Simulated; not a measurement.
Thermal properties of TiN (rock salt, Fm-3m) at 300 K from quasi-harmonic approximation (plane waves, PAW), for several functionals and conditions. The first row is the reference, at zero pressure.

| run | q mesh / k mesh | V (Å³/atom) | α_L (10⁻⁶/K) | bulk modulus B_T (GPa) | γ | C_P (J/mol/K) |
|---|---|---|---|---|---|---|
| PBEsol | 4×4×4 / 16×16×16 | 9.39 | 7.2 | 286 | 1.87 | 37.9 |
| PBEsol, coarser phonon mesh (3×3×3) | 3×3×3 / 15×15×15 | 9.39 | 7.3 | 286 | 1.88 | 38.0 |
| LDA | 4×4×4 / 16×16×16 | 9.17 | 6.6 | 305 | 1.82 | 37.2 |
| PBEsol, pressure 5 GPa | 4×4×4 / 16×16×16 | 9.23 | ___ | ___ | 1.80 | 37.2 |

Task: What belongs in the gaps?

Result: 
- PBEsol, pressure 5 GPa, α_L (10⁻⁶/K): 6.5
- PBEsol, pressure 5 GPa, bulk modulus B_T (GPa): 308

No phase change or melting is allowed for: the numbers belong to this structure as given.

The PAW data sets were generated under PBE and serve the other functionals too.

The program is an electronic-structure code.
